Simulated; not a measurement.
Terminations of the (100) surface of rock-salt TiC, measured from the surface 'clean 1x1'. Atoms come from or go to: Al: fcc Al, B: alpha boron, C: graphite, Mg: hcp Mg, N: ½ N2(g), O: ½ O2(g), Ru: hcp Ru, S: ⅛ S8(g), Sc: hcp Sc, Si: silicon, Ta: bcc Ta, Ti: hcp Ti, W: bcc W. ΔE is the energy of forming the row's surface from that one (negative: more stable at these reservoirs); the vacuum level's shift is aligned on the shared bottom. No zero-point or thermal terms. These are constructed structures in small cells; real faces may alloy, dewet or reconstruct in larger ones, and not all known structures of the face are among them. Slabs of about 13 Å, Fermi-Dirac smearing of 0.1 eV. Bottom of the slabs: a bare face, its two planes held. Relaxed from the named starts with such symmetry as they have, on meshes of like density; energies extrapolated to zero smearing; spin only where a row says so; no spin-orbit coupling, no U. Brackets mark spin-polarised runs, whose order is one that fits the cell. A dash marks a value that is undefined for that row (no clear gap, or no work function of a gapped slab) or was not read reliably on its mesh.

All values below come from PBE (plane waves to 420 eV, PAW).

```
surface                                                                          atoms added per 1x1  ΔE per 1x1 (eV)  shift of the vacuum level (eV)  work function (eV)
--------------------------------------------------------------------------  ------------------------  ---------------  ------------------------------  ------------------
top plane replaced by SiO                                                   -1 C, +1 O, +1 Si, -1 Ti                …                            0.42                4.95
W on all Ti sites of the top plane                                                       -1 Ti, +1 W             1.34                           -0.55                3.97
B on half the C sites of the top plane, c(2x2)                                        +0.5 B, -0.5 C                …                            0.52                5.05
half the C sites of the top plane empty, c(2x2)                                               -0.5 C             0.81                           -0.61                3.92
Al on half the Ti sites of the top plane, c(2x2)                                    +0.5 Al, -0.5 Ti             1.51                            0.25                4.74
top plane replaced by MgO                                                   -1 C, +1 Mg, +1 O, -1 Ti            -3.57                           -1.42                3.12
Sc on all Ti sites of the second plane                                                  +1 Sc, -1 Ti             1.71                            0.49                5.07
Ta on all Ti sites of the second plane                                                  +1 Ta, -1 Ti             0.22                           -0.51                3.96
S on all C sites of the second plane (1 C–Ti, 1 S–Ti, 1 Ti–Ti bonds broke)                -1 C, +1 S             0.35                           -0.11                4.44
top plane replaced by RuO                                                   -1 C, +1 O, +1 Ru, -1 Ti                …                           -0.68                3.79
N on half the C sites of the top plane, c(2x2)                                        -0.5 C, +0.5 N                …                           -0.72                3.79
Ta on half the Ti sites of the top plane, c(2x2)                                    +0.5 Ta, -0.5 Ti            -0.12                           -0.53                3.97
```

What belongs in the gaps?


- top plane replaced by SiO, ΔE per 1x1 (eV): -0.77
- B on half the C sites of the top plane, c(2x2), ΔE per 1x1 (eV): 0.58
- top plane replaced by RuO, ΔE per 1x1 (eV): 0.67
- N on half the C sites of the top plane, c(2x2), ΔE per 1x1 (eV): -1.17
